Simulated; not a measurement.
TmPt₃ (Pm-3m, No. 221), treated with r²SCAN (plane waves, PAW).

Settings: plane-wave cutoff 560 eV, 14×14×14 k mesh, Fermi–Dirac smearing 0.05 eV, spin-polarised with parallel moments, scalar-relativistic PAW data made under PBE.

Cell (relaxed at this level):

```yaml
crystal:
  lattice:
    - [4.06882, 0.00000, 0.00000]
    - [0.00000, 4.06882, 0.00000]
    - [0.00000, 0.00000, 4.06882]
  atoms:
    - { symbol: Tm, position: [0.00000, 0.00000, 0.00000] }
    - { symbol: Pt, position: [0.00000, 0.50000, 0.50000] }
    - { symbol: Pt, position: [0.50000, 0.00000, 0.50000] }
    - { symbol: Pt, position: [0.50000, 0.50000, 0.00000] }
```

Problem. Give the computed bulk modulus.

Solution. 
- bulk modulus = 190 GPa

Note: the magnetic order was assumed, not searched for or taken from measurement; the bulk modulus is −V dP/dV from two relaxed cells at ±2 % in volume; the 4f shell is treated without U or exact exchange, so its levels and filling can be wrong.

The run started spin-polarised and ended ferromagnetic.

Spin–orbit coupling is not included.

Computed values are for the static lattice.

It cost very roughly 11 core-minutes of CPU time.
